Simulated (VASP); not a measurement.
**TlCl: transverse stress against strain**

TlCl (CsCl type, Pm-3m, 26.742 Å³/atom and stress up to 0.03 GPa in the relaxed cell, cube axes along x, y and z) under a strain ε along a cube axis (axis z), the other axes held. PBEsol in VASP (plane waves, PAW), 480 eV, 8×8×8 Γ-centred mesh, Gaussian smearing 0.05 eV; ions are relaxed, or left where forces stay under 0.02 eV/Å, within the symmetry of each cell. Against the start cell, which lies near the measured one, the relaxed cell differs by -5.5 % in volume; the values below rest on it. Stress is positive for a compressed cell.

Here s stands for strain and y for stress xx.

| strain (%) | stress xx (GPa) |
|---|---|
| -3.00 | ? |
| -1.50 | 0.31 |
| -1.00 | 0.19 |
| -0.50 | 0.08 |
| 0.00 | -0.03 |
| 0.50 | -0.13 |
| 1.00 | -0.23 |
| 1.50 | -0.33 |

Using a straight line, estimate the missing y at s = -3.00 from the other rows, showing the fit.

Means: s 0, y -0.020. About the means, the sum of products is -1.4850 and the sum of squares of s is 7.0000; the slope is their ratio. Least squares gives y = -0.020 - 0.2121·s. Residuals (row less fit): 0.012, -0.002, -0.006, -0.010, -0.004, 0.002, 0.008; standard error 0.009 (degrees of freedom: 5). The slope gives the elastic constant C12 = 21.2 ± 0.3 GPa (± standard error of the fit, which holds the terms cut off). At the withheld row, y = -0.020 - 0.2121 × (-3.0) = 0.616 GPa. The calculation gives 0.68 GPa, 0.064 GPa above the prediction (6.3 % of the range of y in the table). The row lies outside the fitted rows, so this is an extrapolation. From the scatter of the fitted rows alone, a prediction at this place has a standard error of 0.013 GPa, so the miss is 4.9 times that.

A polynomial of degree 2 through the 12 other runs of the series gives 0.68 there, so most of the miss is curvature that the fit leaves out. The two-atom cell is held to its symmetry, so distortions that would lower it under strain are not tested. Spin-orbit coupling is left out, which can shift these values for the heavy elements here. Rows are the converged runs of the series near zero and its far end, less any whose ions stayed unrelaxed beside relaxed ones; series whose fitted rows scatter by over a few per cent of the range, as at a crossing or softening among them, aren't shown in this form. Most that stay on the fit to the last digits aren't either.
